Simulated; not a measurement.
## L1₂ (Cu3Au-type) Pt3Co: cohesive energy by level of theory

No measured value is used here.

```tsv
level (code)	value (eV/atom)	cell (Å³/atom)
LDA	7.04	13.73
PBE	5.47	14.66
PBEsol	6.32	14.05
B3LYP (VWN-RPA form)	4.15	15.35
HSE06	4.83	14.60
PBE0	4.84	14.62
```

Free atoms are in the lowest state found. The Pt atom was started as a triplet (two unpaired electrons, as in the real atom) at LDA, PBE, PBEsol and B3LYP, but without a moment at HSE06, so the HSE06 value isn't strictly comparable with those. At levels without +SOC their spin–orbit coupling is left out. Spin-polarised runs: LDA (parallel moments), PBE (parallel moments), PBEsol (parallel moments), B3LYP (VWN-RPA form) (parallel moments), HSE06 (parallel moments), PBE0 (parallel moments). Density-functional levels without +SOC have no spin–orbit coupling, which shifts binding energies of heavy elements. PBE, PBEsol, B3LYP (VWN-RPA form), HSE06, PBE0: the free atom's electronic state is in doubt. Each level is taken at its own relaxed cell. Cutoffs and k meshes differ between the levels. The program's density-functional and Hartree–Fock values are scalar-relativistic unless marked +SOC, with PAW data made under PBE.

The program is an electronic-structure code.
